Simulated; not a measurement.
## Response to strain in NaCl

The reference is NaCl in the rock salt structure (space group Fm-3m, No. 225; a = 5.696 Å). Axes: x, y, z lie along the cube axes.

Strains are applied to the cell and any free atomic positions relax; under biaxial strain the out-of-plane vector relaxes too.

All numbers come from Kohn–Sham DFT with the PBE functional, run with PAW and 420 eV plane waves, scalar-relativistic without spin-orbit coupling.

Candidates:
(a) biaxial strain −1.67 %, plane normal [111], relaxed out of plane
(b) biaxial strain −1.25 %, plane normal [111], relaxed out of plane
(c) biaxial strain +2.50 %, plane normal [111], relaxed out of plane
(d) biaxial strain −2.08 %, plane normal [111], relaxed out of plane
(e) biaxial strain +1.67 %, plane normal [111], relaxed out of plane

Question: Order them by out-of-plane strain, lowest first.

Answer: (c) biaxial strain +2.50 %, plane normal [111], relaxed out of plane (-1.92 %), (e) biaxial strain +1.67 %, plane normal [111], relaxed out of plane (-1.28 %), (b) biaxial strain −1.25 %, plane normal [111], relaxed out of plane (+0.97 %), (a) biaxial strain −1.67 %, plane normal [111], relaxed out of plane (+1.29 %), (d) biaxial strain −2.08 %, plane normal [111], relaxed out of plane (+1.60 %)

No phonon test of stability was made.
